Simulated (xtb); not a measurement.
xtb 6.7.1, GFN2-xTB: Ta(NMe)(NEt2)2(Me) (CC[N](CC)[Ta]([CH3])(=[N]C)[N](CC)CC), 40 atoms. The geometry is a generated start, not checked to be a minimum at this level.

```json
{
 "method": "GFN2-xTB",
 "--acc": "1 (default)",
 "--etemp (K)": "300 (default)",
 "detailed input (--input)": "none: ANC optimiser, Lindh (1995) Hessian, microcycle=20, maxdispl=1.0, hlow=0.01 (default)",
 "basis_functions": "88",
 "valence_electrons": "86"
}
```

Charge 0 and multiplicity 1 are set for this test and not shown to be the ground state.

The structure is relaxed from this start with --opt LEVEL for the levels crude, sloppy, loose, lax, normal, tight, vtight, extreme, once each. Up to the end of the extreme run atoms move by at most 3.2 Å along an axis.

Task: Choose the cheapest level whose final energy lies within 20 meV of that of extreme.

Result: normal: 108 cycles against 135, ending 0.86 meV above.

| level | cycles | energy above the extreme run (meV) | gradient norm (eV/Å) |
|---|---|---|---|
| crude | 1 | 190 | 0.12 |
| sloppy | 1 | 190 | 0.12 |
| loose | 1 | 190 | 0.12 |
| lax | 1 | 190 | 0.12 |
| normal | 108 | 0.86 | 0.032 |
| tight | 118 | 0.096 | 0.0072 |
| vtight | 126 | 0.029 | 0.0081 |
| extreme | 135 | — | 0.0024 |
